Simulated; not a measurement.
The reference is GaP in the zinc blende structure (space group F-43m, No. 216; a = 5.438 Å). Axes: x, y, z lie along the cube axes.

Level of theory: PBEsol, no SOC.

A first run, uniaxial strain ε_xx = −0.48 %, gives secant values C11 ≈ 140 GPa and C12 ≈ 61 GPa from its stress. A second run applies biaxial strain −1.36 %, plane normal [001], relaxed out of plane.

What does linear elasticity predict for −ε⊥/ε∥ in the second run, and what does the run give?

Linear elasticity: 2 C12/C11 ≈ 0.9, as closely as the rounded constants allow. The run gives 0.89, which agrees within that rounding.

Whether these cells are dynamically stable was not tested.
